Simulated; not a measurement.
A periodic model of molten Si₂₄O₅₁La₂: The frame is taken from the liquid, at a set temperature of 3500 K (mean kinetic temperature of the stretch 3616 K), run with the CHGNet potential and a short-range wall. O atoms were pushed apart under 1.9 Å during the dynamics, to hinder bonds among them. The volume is set by the preparation, not predicted. It is a model cell: composition and starting density were chosen by hand, and all elements were melted together. Levels lie close to the Fermi energy in this frame, and no moments were tried. The stretch lasted under a few ps.

```
La2O51Si24
1.0
   10.53725     0.00000     0.00000
    0.00000    10.53725     0.00000
    0.00000     0.00000    10.53725
Si O La
24 51 2
Direct
  0.61258   0.47173   0.82759
  0.17693   0.88540   0.56803
  0.19305   0.41365   0.17010
  0.43892   0.31420   0.85722
  0.89285   0.60792   0.78151
  0.17215   0.60997   0.57031
  0.87561   0.80443   0.24056
  0.59318   0.73450   0.30112
  0.20264   0.84008   0.02965
  0.83357   0.10686   0.84679
  0.98368   0.30208   0.28834
  0.38264   0.06842   0.97018
  0.42265   0.90190   0.12553
  0.52136   0.02738   0.61906
  0.88999   0.85606   0.94671
  0.39036   0.71932   0.49139
  0.29596   0.23122   0.67807
  0.81280   0.41923   0.52557
  0.68933   0.44520   0.25277
  0.13985   0.02047   0.81190
  0.79397   0.12834   0.55023
  0.83065   0.30217   0.10695
  0.91387   0.61476   0.08188
  0.05055   0.04871   0.35060
  0.87261   0.21206   0.21739
  0.09341   0.41333   0.28218
  0.21114   0.92390   0.71230
  0.93634   0.65957   0.22045
  0.29806   0.85309   0.47628
  0.77871   0.49647   0.88013
  0.53902   0.70727   0.45450
  0.04597   0.82498   0.99802
  0.91712   0.38710   0.42814
  0.20350   0.16159   0.79034
  0.80889   0.49097   0.16071
  0.87978   0.74175   0.83382
  0.72264   0.79939   0.28584
  0.51119   0.96370   0.01120
  0.15027   0.03021   0.49045
  0.58916   0.31251   0.79398
  0.35369   0.36522   0.27462
  0.64511   0.13093   0.58774
  0.57928   0.59256   0.75277
  0.40359   0.22734   0.97457
  0.25685   0.97699   0.93269
  0.32847   0.36117   0.74817
  0.87267   0.09557   0.42127
  0.95994   0.93649   0.26422
  0.47572   0.46504   0.92920
  0.06569   0.59794   0.72872
  0.28123   0.62756   0.45707
  0.00765   0.33974   0.07869
  0.67103   0.40967   0.45629
  0.35105   0.03910   0.12691
  0.84189   0.75563   0.05312
  0.01608   0.04333   0.89696
  0.58214   0.58166   0.25227
  0.86017   0.55152   0.62246
  0.52965   0.89972   0.70209
  0.44395   0.98124   0.49239
  0.40979   0.10051   0.69446
  0.31809   0.27552   0.53466
  0.33119   0.64349   0.64743
  0.01432   0.56083   0.95442
  0.09170   0.17917   0.29502
  0.32034   0.76930   0.94759
  0.51872   0.84852   0.23508
  0.09451   0.75270   0.53991
  0.82496   0.28192   0.58223
  0.68910   0.33541   0.15546
  0.27812   0.84700   0.18368
  0.78253   0.97660   0.92066
  0.27812   0.51864   0.06794
  0.86993   0.08009   0.69298
  0.81880   0.23276   0.96572
  0.23763   0.59390   0.86861
  0.35414   0.14991   0.33917
```

These are PBE, scalar-relativistic without spin-orbit coupling (plane waves to 420 eV, PAW) values and carry that method's errors. Sampling: the zone centre alone; Fermi-Dirac width 0.1 eV; no spin polarisation. One k-point is coarse where levels lie close to the Fermi energy, as here: forces can move by some tenths of an eV/Å on a denser mesh.

**Question.** What static pressure (without the ions' kinetic part) does the frame have on this sampling and cutoff?

**Answer.** -3.72 GPa

**Question.** Give the DFT forces beside those of the CHGNet potential, and the mean absolute difference of the components.

**Answer.** 
```tsv
atom	Fx	Fy	Fz	Fx CHGNet	Fy CHGNet	Fz CHGNet
Si1	1.22	0.13	2.11	1.98	-0.79	2.81
Si2	0.94	-1.05	-3.42	-0.14	-0.35	-2.43
Si3	5.65	1.76	-1.81	5.93	1.53	-1.74
Si4	3.32	6.08	-0.74	2.52	5.77	-0.51
Si5	0.71	-7.80	-2.60	1.40	-7.45	-2.27
Si6	1.51	2.83	1.64	0.77	2.15	2.11
Si7	-1.00	-0.13	-0.27	-0.72	-0.05	-0.08
Si8	-3.50	-4.86	2.26	-3.21	-4.49	1.55
Si9	2.36	-0.21	0.49	2.04	-0.20	-0.07
Si10	2.52	1.00	2.18	2.67	1.24	2.12
Si11	-0.38	1.91	0.71	-0.20	1.09	1.19
Si12	2.11	-0.42	2.04	1.49	-0.40	2.40
Si13	0.55	-1.82	1.50	0.22	-1.60	1.81
Si14	0.21	-1.90	-0.88	0.15	0.49	-0.70
Si15	0.52	0.14	-3.28	0.90	0.03	-3.10
Si16	-0.46	1.30	4.09	-0.55	1.22	3.33
Si17	1.63	-3.41	-2.59	1.37	-3.53	-2.13
Si18	-1.76	1.98	2.36	-1.77	2.14	2.24
Si19	-2.93	5.47	4.13	-2.70	4.92	4.13
Si20	2.84	2.03	1.00	2.78	1.57	1.48
Si21	1.74	3.57	2.11	2.58	3.20	1.77
Si22	3.39	1.42	-5.28	2.70	1.55	-4.97
Si23	0.35	-5.72	-4.74	0.62	-5.20	-4.95
Si24	-4.39	-2.89	4.44	-4.61	-2.28	4.19
O25	0.50	-0.81	3.12	1.01	-0.58	2.92
O26	-0.03	1.24	1.64	-0.48	0.74	1.29
O27	-2.22	-0.21	0.35	-2.42	-0.42	-0.19
O28	2.30	3.17	5.06	2.38	3.43	5.00
O29	0.62	-2.11	0.41	1.72	-2.09	-0.04
O30	-0.31	1.27	-1.65	-0.50	1.34	-2.07
O31	-0.38	1.20	-1.77	-0.63	1.38	-1.17
O32	2.43	0.92	0.52	1.90	1.03	0.58
O33	4.70	-0.69	-7.05	5.10	-0.48	-7.48
O34	-1.15	0.43	-1.53	-0.52	1.04	-2.03
O35	3.60	2.49	-1.68	3.54	1.95	-2.00
O36	-0.55	5.59	0.46	-0.67	5.45	0.33
O37	7.31	1.49	0.02	7.29	1.33	-0.15
O38	-0.87	0.32	-2.27	-0.63	0.22	-2.30
O39	-2.73	-0.97	-2.02	-2.49	-1.13	-1.93
O40	-1.02	0.04	0.42	-1.23	0.48	0.28
O41	-3.21	-1.91	-2.10	-3.78	-1.60	-2.31
O42	-1.17	-2.25	-0.61	-2.12	-3.08	-0.40
O43	0.11	1.07	-1.62	-0.41	1.45	-1.88
O44	-0.87	-3.70	0.24	-0.68	-3.49	0.12
O45	-2.53	1.60	-0.49	-2.42	1.91	-0.27
O46	1.19	0.43	3.34	1.49	0.41	3.91
O47	1.54	-1.35	0.94	1.51	-1.46	1.13
O48	0.50	-1.40	-0.05	0.43	-1.61	-0.32
O49	0.55	-2.36	-1.52	0.76	-2.11	-1.85
O50	-0.04	-0.31	-1.03	-0.02	-0.25	-1.06
O51	-3.57	-4.03	-5.96	-2.80	-4.02	-4.91
O52	-0.66	0.00	2.00	-0.46	0.01	2.19
O53	0.48	1.69	-3.99	0.45	2.04	-3.87
O54	-0.78	4.16	1.35	-0.78	4.94	1.26
O55	-2.52	1.19	2.41	-2.47	0.57	3.12
O56	-2.18	-0.49	-1.09	-2.08	-0.66	-1.50
O57	2.19	-0.65	-0.36	1.98	-0.57	-0.31
O58	-1.19	-1.22	0.35	-1.68	-1.62	0.09
O59	1.31	0.26	0.04	1.34	-0.18	0.08
O60	2.50	3.66	-1.88	2.45	2.48	-1.43
O61	-2.24	4.27	2.71	-1.37	3.66	2.09
O62	-1.51	-1.66	-0.69	-1.51	-2.07	-1.11
O63	-1.23	1.05	2.19	-0.96	1.17	1.19
O64	-3.17	2.21	2.91	-3.68	2.34	3.12
O65	1.09	0.90	-0.20	1.05	1.17	-0.17
O66	-1.98	0.39	2.16	-1.67	-0.36	2.16
O67	-2.15	0.63	-1.47	-2.25	0.41	-1.33
O68	-0.51	0.96	0.81	-0.33	1.44	0.86
O69	-0.70	-3.00	3.16	-0.76	-2.90	3.58
O70	-5.08	-4.54	-0.60	-4.52	-4.25	-0.50
O71	-1.94	-1.42	-3.26	-1.50	-1.80	-3.21
O72	1.58	-1.50	0.41	1.70	-1.71	0.45
O73	-3.68	-2.77	2.93	-3.68	-2.80	2.87
O74	-1.10	0.06	1.45	-1.27	0.03	0.94
O75	-0.41	-2.92	-3.20	-0.48	-2.42	-2.71
La76	1.66	-2.08	-0.68	1.14	-1.25	-0.37
La77	0.35	2.26	1.94	-0.24	1.96	1.12
```
(forces in eV/Å)
Mean absolute difference 0.327 eV/Å against an r.m.s. DFT component of 2.41 eV/Å.
